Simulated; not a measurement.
# Response to strain in BP

Take BP in the zinc blende structure (space group F-43m, No. 216) as the base.

```yaml
crystal:
  lattice:
    - [0.00000, 2.26010, 2.26010]
    - [2.26010, 0.00000, 2.26010]
    - [2.26010, 2.26010, 0.00000]
  atoms:
    - { symbol: B, position: [0.00000, 0.00000, 0.00000] }
    - { symbol: P, position: [0.25000, 0.25000, 0.25000] }
```

Cartesian axes are those of the cell as printed.

Strains are applied to the cell and any free atomic positions relax; under biaxial strain the out-of-plane vector relaxes too.

The values are results of PBEsol (PAW, no spin-orbit coupling), not measurements.

Notes on the quantities. pressure: mean of the normal stresses, compression positive.

```json
[
 {"variant": "base", "pressure": "-0.01 GPa", "electron mass": "1.3 mₑ along k, 0.22 mₑ across (off the special points)", "out-of-plane strain": "–", "shortest interatomic distance": "1.957 Å"},
 {"variant": "biaxial strain −3.00 %, plane normal [001], relaxed out of plane", "pressure": "(withheld)", "electron mass": "–", "out-of-plane strain": "(withheld)", "shortest interatomic distance": "(withheld)"},
 {"variant": "biaxial strain −1.50 %, plane normal [001], relaxed out of plane", "pressure": "4.10 GPa", "electron mass": "1.3 mₑ along k, 0.22 mₑ across (off the special points)", "out-of-plane strain": "+0.70 %", "shortest interatomic distance": "1.942 Å"},
 {"variant": "biaxial strain −1.00 %, plane normal [001], relaxed out of plane", "pressure": "2.69 GPa", "electron mass": "1.3 mₑ along k, 0.22 mₑ across (off the special points)", "out-of-plane strain": "+0.47 %", "shortest interatomic distance": "1.947 Å"},
 {"variant": "biaxial strain −0.50 %, plane normal [001], relaxed out of plane", "pressure": "1.32 GPa", "electron mass": "1.6 mₑ along k, 0.23 mₑ across (off the special points)", "out-of-plane strain": "+0.23 %", "shortest interatomic distance": "1.952 Å"},
 {"variant": "biaxial strain +0.50 %, plane normal [001], relaxed out of plane", "pressure": "-1.27 GPa", "electron mass": "1.2 mₑ along k, 0.22 mₑ across (off the special points)", "out-of-plane strain": "-0.24 %", "shortest interatomic distance": "1.962 Å"},
 {"variant": "biaxial strain +1.50 %, plane normal [001], relaxed out of plane", "pressure": "-3.70 GPa", "electron mass": "1.2 mₑ along k, 0.22 mₑ across (off the special points)", "out-of-plane strain": "-0.70 %", "shortest interatomic distance": "1.972 Å"},
 {"variant": "biaxial strain +2.00 %, plane normal [001], relaxed out of plane", "pressure": "-4.85 GPa", "electron mass": "1.2 mₑ along k, 0.22 mₑ across (off the special points)", "out-of-plane strain": "-0.94 %", "shortest interatomic distance": "1.977 Å"},
 {"variant": "biaxial strain +2.50 %, plane normal [001], relaxed out of plane", "pressure": "-5.95 GPa", "electron mass": "1.1 mₑ along k, 0.23 mₑ across (off the special points)", "out-of-plane strain": "-1.18 %", "shortest interatomic distance": "1.983 Å"},
 {"variant": "biaxial strain +3.00 %, plane normal [001], relaxed out of plane", "pressure": "-7.02 GPa", "electron mass": "1.1 mₑ along k, 0.23 mₑ across (off the special points)", "out-of-plane strain": "-1.41 %", "shortest interatomic distance": "1.988 Å"}
]
```

Some entries are withheld; estimate them.


- biaxial strain −3.00 %, plane normal [001], relaxed out of plane, pressure: 8.65 GPa
- biaxial strain −3.00 %, plane normal [001], relaxed out of plane, out-of-plane strain: +1.40 %
- biaxial strain −3.00 %, plane normal [001], relaxed out of plane, shortest interatomic distance: 1.928 Å

The levels and masses belong to the bands next to the band gap. Masses are band curvatures over ±0.01 Å⁻¹ around the edge. The edge is the lowest k-point sampled, not a refined minimum, so the electron mass along k scatters, and its jump to 1.6 mₑ at −0.50 % is no effect of strain. Along k means along the line from Γ to the band edge. No phonon test of stability was made. Labels are those of the standard path for the cell's own space group.
